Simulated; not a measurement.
Consider the energy of configuration A over configuration B. The value is E(A) − E(B).

Cell A: a cell of 216 sites of NaCl (rock salt, Fm-3m) with composition Na76Cl76, with 66 sites empty, 0 held by another element and 2 atoms off the sites; atoms over 4.5 Å from these centres sit 0.11 Å off their sites on average, so the host itself has distorted; spin state with PBE: run without spin, k-point mesh 1×1×1.
```
CELL_PARAMETERS angstrom
     17.08725     0.00000     0.00000
      0.00000    17.08725     0.00000
      0.00000     0.00000    17.08725
ATOMIC_POSITIONS crystal
  Na 0.00704 0.01013 0.00794
  Cl 0.17122 0.01190 0.99789
  Na 0.01109 0.18689 0.18756
  Cl 0.16416 0.17422 0.18444
  Na 0.18448 0.02368 0.18633
  Cl 0.99795 0.00448 0.16891
  Na 0.19223 0.19074 0.03787
  Cl 0.00194 0.17118 0.00225
  Na 0.01025 0.00958 0.33065
  Cl 0.17214 0.99916 0.34396
  Na 0.97747 0.15427 0.49284
  Na 0.15796 0.97881 0.49402
  Cl 0.99863 0.99799 0.50381
  Cl 0.98311 0.16580 0.34353
  Na 0.99700 0.99234 0.66486
  Cl 0.18605 0.01485 0.64715
  Na 0.99770 0.17081 0.84383
  Cl 0.19160 0.19371 0.81114
  Na 0.17152 0.00004 0.83691
  Cl 0.00859 0.00952 0.82597
  Na 0.15715 0.16280 0.66764
  Cl 0.00830 0.18778 0.64519
  Na 0.00520 0.33348 0.01595
  Cl 0.16696 0.34490 0.00768
  Na 0.98842 0.49664 0.15955
  Cl 0.98700 0.34558 0.17361
  Na 0.16201 0.49847 0.99055
  Cl 0.00129 0.50630 0.00231
  Na 0.98065 0.34221 0.67889
  Na 0.00542 0.50309 0.82635
  Cl 0.16783 0.49651 0.83597
  Na 0.15962 0.34336 0.85439
  Cl 0.00035 0.33089 0.83518
  Cl 0.99138 0.49229 0.66784
  Na 0.00541 0.66822 0.00012
  Cl 0.19201 0.65053 0.02759
  Na 0.00346 0.84529 0.16790
  Cl 0.16649 0.84685 0.16407
  Na 0.18652 0.69123 0.18007
  Cl 0.03211 0.64684 0.19146
  Na 0.16878 0.84766 0.99868
  Cl 0.00421 0.83277 0.00316
  Na 0.99401 0.67652 0.34208
  Na 0.00733 0.82198 0.50023
  Cl 0.16889 0.82665 0.49379
  Cl 0.99213 0.66427 0.49304
  Na 0.18514 0.84374 0.33643
  Cl 0.01106 0.83347 0.32999
  Na 0.01730 0.64744 0.64877
  Cl 0.17794 0.65943 0.66269
  Na 0.00422 0.83073 0.83059
  Cl 0.16800 0.83549 0.83307
  Na 0.17324 0.65600 0.81885
  Cl 0.00727 0.66760 0.83710
  Na 0.17282 0.81541 0.65351
  Cl 0.00525 0.83207 0.66585
  Na 0.33520 0.01118 0.00755
  Cl 0.50308 0.99963 0.99466
  Na 0.49815 0.98886 0.15313
  Cl 0.34555 0.00333 0.16894
  Na 0.50112 0.16019 0.98102
  Cl 0.34758 0.17269 0.00150
  Na 0.34282 0.98340 0.67241
  Cl 0.49603 0.98957 0.65985
  Na 0.34351 0.16286 0.84849
  Cl 0.49732 0.16722 0.82554
  Na 0.50242 0.00437 0.82230
  Cl 0.33251 0.00346 0.83071
  Na 0.34357 0.67670 0.98571
  Cl 0.49744 0.66615 0.98974
  Na 0.32990 0.85037 0.15839
  Cl 0.49279 0.83145 0.15875
  Na 0.50114 0.82836 0.99626
  Cl 0.33164 0.83710 0.99810
  Na 0.46631 0.77871 0.30051
  Cl 0.31187 0.74508 0.27935
  Na 0.33515 0.66971 0.67168
  Cl 0.49346 0.66974 0.66877
  Na 0.33362 0.83296 0.83088
  Cl 0.50157 0.83870 0.83480
  Na 0.49996 0.67457 0.82876
  Cl 0.33480 0.66912 0.83178
  Na 0.49947 0.82912 0.67327
  Cl 0.33431 0.83009 0.66692
  Na 0.66824 0.00138 0.99957
  Cl 0.83498 0.00155 0.00035
  Na 0.67022 0.18192 0.18038
  Cl 0.82902 0.16833 0.16867
  Na 0.83440 0.00479 0.16921
  Cl 0.65696 0.00043 0.17058
  Na 0.83616 0.16996 0.00497
  Cl 0.65821 0.17014 0.00769
  Na 0.67005 0.99502 0.33533
  Cl 0.83166 0.99420 0.33404
  Na 0.66109 0.14589 0.49525
  Cl 0.82113 0.17239 0.50186
  Na 0.83057 0.99470 0.49868
  Cl 0.66788 0.98926 0.49806
  Na 0.82311 0.17464 0.33349
  Cl 0.65517 0.15259 0.33798
  Na 0.65647 0.00024 0.66225
  Cl 0.83364 0.00255 0.66520
  Na 0.65845 0.17007 0.82781
  Cl 0.83280 0.16824 0.83109
  Na 0.83409 0.00160 0.83260
  Cl 0.66887 0.00320 0.83078
  Na 0.82097 0.16706 0.66580
  Cl 0.65910 0.17656 0.65433
  Na 0.67667 0.33657 0.00234
  Cl 0.83768 0.33549 0.00297
  Na 0.66690 0.49726 0.15058
  Cl 0.82846 0.50548 0.17667
  Na 0.82713 0.33444 0.17733
  Cl 0.65916 0.34101 0.15872
  Na 0.83516 0.50117 0.99795
  Cl 0.67210 0.50159 0.99485
  Cl 0.80809 0.33693 0.33880
  Cl 0.82457 0.49472 0.49516
  Na 0.81729 0.33952 0.49407
  Na 0.82706 0.49161 0.34081
  Na 0.66409 0.33525 0.68621
  Cl 0.82521 0.33026 0.65976
  Na 0.67785 0.49987 0.83304
  Cl 0.83953 0.49976 0.83460
  Na 0.83251 0.33539 0.83903
  Cl 0.66933 0.33276 0.84259
  Na 0.82829 0.50178 0.65842
  Cl 0.66432 0.49020 0.67644
  Na 0.65744 0.66377 0.99855
  Cl 0.83721 0.66815 0.00600
  Na 0.65651 0.82931 0.16770
  Cl 0.83025 0.83099 0.17189
  Na 0.82113 0.66737 0.16746
  Cl 0.65853 0.65693 0.18265
  Na 0.83477 0.83425 0.00089
  Cl 0.66882 0.83202 0.00242
  Na 0.67721 0.68342 0.33895
  Cl 0.83456 0.66365 0.33013
  Na 0.67349 0.82904 0.50218
  Cl 0.83646 0.83101 0.49579
  Na 0.83106 0.65630 0.50374
  Cl 0.66644 0.67254 0.49149
  Na 0.85064 0.83500 0.33470
  Cl 0.61804 0.83191 0.33741
  Na 0.65395 0.65037 0.65330
  Cl 0.83082 0.66568 0.66697
  Na 0.66861 0.83197 0.83079
  Cl 0.83743 0.83526 0.83368
  Na 0.83634 0.66576 0.83006
  Cl 0.66645 0.66520 0.83249
  Na 0.83400 0.82774 0.66468
  Cl 0.66556 0.83199 0.66466
```

Cell B: a cell of 216 sites of NaCl (rock salt, Fm-3m) with composition Na76Cl76, with 64 sites empty, 0 held by another element and 0 atoms off the sites; spin state with PBE: run without spin, k-point mesh 1×1×1.
```yaml
crystal:
  lattice:
    - [17.08725, 0.00000, 0.00000]
    - [0.00000, 17.08725, 0.00000]
    - [0.00000, 0.00000, 17.08725]
  atoms:
    - { symbol: Na, position: [0.00079, 0.00079, 0.00079] }
    - { symbol: Cl, position: [0.16784, 0.00343, 0.00343] }
    - { symbol: Na, position: [0.98977, 0.17096, 0.17096] }
    - { symbol: Na, position: [0.17096, 0.98977, 0.17096] }
    - { symbol: Cl, position: [0.00343, 0.00343, 0.16784] }
    - { symbol: Na, position: [0.17096, 0.17096, 0.98977] }
    - { symbol: Cl, position: [0.00343, 0.16784, 0.00343] }
    - { symbol: Na, position: [0.00371, 0.00371, 0.33388] }
    - { symbol: Cl, position: [0.17051, 0.00292, 0.33454] }
    - { symbol: Na, position: [0.99198, 0.17059, 0.49885] }
    - { symbol: Na, position: [0.17059, 0.99198, 0.49885] }
    - { symbol: Cl, position: [0.00269, 0.00269, 0.49944] }
    - { symbol: Cl, position: [0.00292, 0.17051, 0.33454] }
    - { symbol: Na, position: [0.00433, 0.00433, 0.66535] }
    - { symbol: Cl, position: [0.17077, 0.00175, 0.66257] }
    - { symbol: Na, position: [0.00433, 0.16798, 0.82901] }
    - { symbol: Cl, position: [0.17077, 0.17077, 0.83159] }
    - { symbol: Na, position: [0.16798, 0.00433, 0.82901] }
    - { symbol: Cl, position: [0.00064, 0.00064, 0.83269] }
    - { symbol: Cl, position: [0.00175, 0.17077, 0.66257] }
    - { symbol: Na, position: [0.00371, 0.33388, 0.00371] }
    - { symbol: Cl, position: [0.17051, 0.33454, 0.00292] }
    - { symbol: Na, position: [0.99198, 0.49885, 0.17059] }
    - { symbol: Cl, position: [0.00292, 0.33454, 0.17051] }
    - { symbol: Na, position: [0.17059, 0.49885, 0.99198] }
    - { symbol: Cl, position: [0.00269, 0.49944, 0.00269] }
    - { symbol: Na, position: [0.99418, 0.33452, 0.33452] }
    - { symbol: Na, position: [0.99418, 0.49881, 0.49881] }
    - { symbol: Cl, position: [0.00388, 0.33451, 0.49883] }
    - { symbol: Cl, position: [0.00388, 0.49883, 0.33451] }
    - { symbol: Na, position: [0.99198, 0.33449, 0.66275] }
    - { symbol: Na, position: [0.00371, 0.49945, 0.82962] }
    - { symbol: Cl, position: [0.17051, 0.49880, 0.83041] }
    - { symbol: Na, position: [0.17059, 0.33449, 0.84135] }
    - { symbol: Cl, position: [0.00269, 0.33389, 0.83065] }
    - { symbol: Cl, position: [0.00292, 0.49880, 0.66282] }
    - { symbol: Na, position: [0.00433, 0.66535, 0.00433] }
    - { symbol: Cl, position: [0.17077, 0.66257, 0.00175] }
    - { symbol: Na, position: [0.00433, 0.82901, 0.16798] }
    - { symbol: Cl, position: [0.17077, 0.83159, 0.17077] }
    - { symbol: Cl, position: [0.00175, 0.66257, 0.17077] }
    - { symbol: Na, position: [0.16798, 0.82901, 0.00433] }
    - { symbol: Cl, position: [0.00064, 0.83269, 0.00064] }
    - { symbol: Na, position: [0.99198, 0.66275, 0.33449] }
    - { symbol: Na, position: [0.00371, 0.82962, 0.49945] }
    - { symbol: Cl, position: [0.17051, 0.83041, 0.49880] }
    - { symbol: Cl, position: [0.00292, 0.66282, 0.49880] }
    - { symbol: Na, position: [0.17059, 0.84135, 0.33449] }
    - { symbol: Cl, position: [0.00269, 0.83065, 0.33389] }
    - { symbol: Na, position: [0.98977, 0.66238, 0.66238] }
    - { symbol: Na, position: [0.00079, 0.83254, 0.83254] }
    - { symbol: Cl, position: [0.16784, 0.82990, 0.82990] }
    - { symbol: Na, position: [0.17096, 0.66238, 0.84356] }
    - { symbol: Cl, position: [0.00343, 0.66550, 0.82990] }
    - { symbol: Na, position: [0.17096, 0.84356, 0.66238] }
    - { symbol: Cl, position: [0.00343, 0.82990, 0.66550] }
    - { symbol: Na, position: [0.33388, 0.00371, 0.00371] }
    - { symbol: Cl, position: [0.49944, 0.00269, 0.00269] }
    - { symbol: Na, position: [0.49885, 0.99198, 0.17059] }
    - { symbol: Cl, position: [0.33454, 0.00292, 0.17051] }
    - { symbol: Na, position: [0.49885, 0.17059, 0.99198] }
    - { symbol: Cl, position: [0.33454, 0.17051, 0.00292] }
    - { symbol: Na, position: [0.33452, 0.99418, 0.33452] }
    - { symbol: Cl, position: [0.49883, 0.00388, 0.33451] }
    - { symbol: Na, position: [0.49881, 0.99418, 0.49881] }
    - { symbol: Cl, position: [0.33451, 0.00388, 0.49883] }
    - { symbol: Na, position: [0.33449, 0.99198, 0.66275] }
    - { symbol: Cl, position: [0.49880, 0.00292, 0.66282] }
    - { symbol: Na, position: [0.33449, 0.17059, 0.84135] }
    - { symbol: Cl, position: [0.49880, 0.17051, 0.83041] }
    - { symbol: Na, position: [0.49945, 0.00371, 0.82962] }
    - { symbol: Cl, position: [0.33389, 0.00269, 0.83065] }
    - { symbol: Na, position: [0.33452, 0.33452, 0.99418] }
    - { symbol: Cl, position: [0.49883, 0.33451, 0.00388] }
    - { symbol: Na, position: [0.49881, 0.49881, 0.99418] }
    - { symbol: Cl, position: [0.33451, 0.49883, 0.00388] }
    - { symbol: Na, position: [0.33452, 0.49881, 0.83915] }
    - { symbol: Cl, position: [0.49883, 0.49883, 0.82945] }
    - { symbol: Na, position: [0.49881, 0.33452, 0.83915] }
    - { symbol: Cl, position: [0.33451, 0.33451, 0.82945] }
    - { symbol: Na, position: [0.33449, 0.66275, 0.99198] }
    - { symbol: Cl, position: [0.49880, 0.66282, 0.00292] }
    - { symbol: Na, position: [0.33449, 0.84135, 0.17059] }
    - { symbol: Cl, position: [0.49880, 0.83041, 0.17051] }
    - { symbol: Na, position: [0.49945, 0.82962, 0.00371] }
    - { symbol: Cl, position: [0.33389, 0.83065, 0.00269] }
    - { symbol: Na, position: [0.33452, 0.83915, 0.49881] }
    - { symbol: Cl, position: [0.49883, 0.82945, 0.49883] }
    - { symbol: Na, position: [0.49881, 0.83915, 0.33452] }
    - { symbol: Cl, position: [0.33451, 0.82945, 0.33451] }
    - { symbol: Na, position: [0.33388, 0.82962, 0.82962] }
    - { symbol: Cl, position: [0.49944, 0.83065, 0.83065] }
    - { symbol: Na, position: [0.49885, 0.66275, 0.84135] }
    - { symbol: Cl, position: [0.33454, 0.66282, 0.83041] }
    - { symbol: Na, position: [0.49885, 0.84135, 0.66275] }
    - { symbol: Cl, position: [0.33454, 0.83041, 0.66282] }
    - { symbol: Na, position: [0.66535, 0.00433, 0.00433] }
    - { symbol: Cl, position: [0.83269, 0.00064, 0.00064] }
    - { symbol: Cl, position: [0.83159, 0.17077, 0.17077] }
    - { symbol: Na, position: [0.82901, 0.00433, 0.16798] }
    - { symbol: Cl, position: [0.66257, 0.00175, 0.17077] }
    - { symbol: Na, position: [0.82901, 0.16798, 0.00433] }
    - { symbol: Cl, position: [0.66257, 0.17077, 0.00175] }
    - { symbol: Na, position: [0.66275, 0.99198, 0.33449] }
    - { symbol: Cl, position: [0.83065, 0.00269, 0.33389] }
    - { symbol: Cl, position: [0.83041, 0.17051, 0.49880] }
    - { symbol: Na, position: [0.82962, 0.00371, 0.49945] }
    - { symbol: Cl, position: [0.66282, 0.00292, 0.49880] }
    - { symbol: Na, position: [0.84135, 0.17059, 0.33449] }
    - { symbol: Na, position: [0.66238, 0.98977, 0.66238] }
    - { symbol: Cl, position: [0.82990, 0.00343, 0.66550] }
    - { symbol: Na, position: [0.66238, 0.17096, 0.84356] }
    - { symbol: Cl, position: [0.82990, 0.16784, 0.82990] }
    - { symbol: Na, position: [0.83254, 0.00079, 0.83254] }
    - { symbol: Cl, position: [0.66550, 0.00343, 0.82990] }
    - { symbol: Na, position: [0.84356, 0.17096, 0.66238] }
    - { symbol: Na, position: [0.66275, 0.33449, 0.99198] }
    - { symbol: Cl, position: [0.83065, 0.33389, 0.00269] }
    - { symbol: Cl, position: [0.83041, 0.49880, 0.17051] }
    - { symbol: Na, position: [0.84135, 0.33449, 0.17059] }
    - { symbol: Na, position: [0.82962, 0.49945, 0.00371] }
    - { symbol: Cl, position: [0.66282, 0.49880, 0.00292] }
    - { symbol: Cl, position: [0.82945, 0.33451, 0.33451] }
    - { symbol: Cl, position: [0.82945, 0.49883, 0.49883] }
    - { symbol: Na, position: [0.83915, 0.33452, 0.49881] }
    - { symbol: Na, position: [0.83915, 0.49881, 0.33452] }
    - { symbol: Cl, position: [0.83041, 0.33454, 0.66282] }
    - { symbol: Na, position: [0.66275, 0.49885, 0.84135] }
    - { symbol: Cl, position: [0.83065, 0.49944, 0.83065] }
    - { symbol: Na, position: [0.82962, 0.33388, 0.82962] }
    - { symbol: Cl, position: [0.66282, 0.33454, 0.83041] }
    - { symbol: Na, position: [0.84135, 0.49885, 0.66275] }
    - { symbol: Na, position: [0.66238, 0.66238, 0.98977] }
    - { symbol: Cl, position: [0.82990, 0.66550, 0.00343] }
    - { symbol: Na, position: [0.66238, 0.84356, 0.17096] }
    - { symbol: Cl, position: [0.82990, 0.82990, 0.16784] }
    - { symbol: Na, position: [0.84356, 0.66238, 0.17096] }
    - { symbol: Na, position: [0.83254, 0.83254, 0.00079] }
    - { symbol: Cl, position: [0.66550, 0.82990, 0.00343] }
    - { symbol: Cl, position: [0.83041, 0.66282, 0.33454] }
    - { symbol: Na, position: [0.66275, 0.84135, 0.49885] }
    - { symbol: Cl, position: [0.83065, 0.83065, 0.49944] }
    - { symbol: Na, position: [0.84135, 0.66275, 0.49885] }
    - { symbol: Na, position: [0.82962, 0.82962, 0.33388] }
    - { symbol: Cl, position: [0.66282, 0.83041, 0.33454] }
    - { symbol: Cl, position: [0.83159, 0.66257, 0.66257] }
    - { symbol: Na, position: [0.66535, 0.82901, 0.82901] }
    - { symbol: Cl, position: [0.83269, 0.83269, 0.83269] }
    - { symbol: Na, position: [0.82901, 0.66535, 0.82901] }
    - { symbol: Cl, position: [0.66257, 0.66257, 0.83159] }
    - { symbol: Na, position: [0.82901, 0.82901, 0.66535] }
    - { symbol: Cl, position: [0.66257, 0.83159, 0.66257] }
```

All numbers come from an electronic-structure code, plane waves with PAW, the program's default PAW set, cutoff 420 eV, 500 eV for r2SCAN. The structures are at rest with PBE, within the held lattices; other levels are single points on them. Neutral cells; Fermi-Dirac smearing of at most 0.05 eV in the solids, energies taken to zero width. The lattices are those relaxed with PBE, so at other levels the solids can be strained, which adds to the spread. Larger cells are relaxed from a start prepared with the learned potential CHGNet till forces fall under 0.03 eV/Å, which some starts already meet. A dispersion term (D3(BJ), or D4 for r2SCAN) was computed beside these levels and is taken off wherever the name lacks it. The PAW files were made for PBE and serve at the other functionals too. Space groups of crystals are read within 0.01 Å. Nuclei at rest; no vibrational terms. The structures are the rest points that the relaxations reached, not proven lowest. Values are for these cell sizes. The host distorts throughout a defect's cell, so the value holds the energy of that distortion too. Cell B has symmetry P-43m within 0.02 Å and got no random move, so less symmetric positions, which may lie lower, weren't tried.

### Question
Give the value at the level r2SCAN.

### Answer
5.16 eV for A less B, so B lies lower.

### Question
How does the value move with the functional?

### Answer
```tsv
Functional	value (eV)	less r2SCAN
PBE	4.75	-0.41
HSE06	4.75	-0.41
```

The levels shown span 0.41 eV, from PBE (4.75) to r2SCAN (5.16).
